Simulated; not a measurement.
Functionals compared on a constructed model of the (110) surface of bcc Nb, a pseudomorphic layer of Pt in the host's stacking (bottom of the slab: a bare face, its two planes held), in the program (plane waves, PAW). The structure was relaxed with PBE; the other rows are single points on it. Cutoff 420 eV.

Slab: 7 atoms, 14.4 Å thick at the start; k 14x14x1, smearing 0.1 eV, dipole-corrected; 2 atoms held, the rest relaxed; start symmetry kept, larger cells not searched; no spin, no spin-orbit, no U. It is one candidate, not shown to be the stable structure of the face. These notes are the PBE run's.

```tsv
functional	work function of the top face (eV)	rough cost of the single point
PBE	4.63	–
RPBE	?	roughly 50 core-seconds
```

Question: Some entries are withheld; supply them.

Answer: 
- RPBE, work function of the top face (eV): 4.46

The program is a first-principles code.
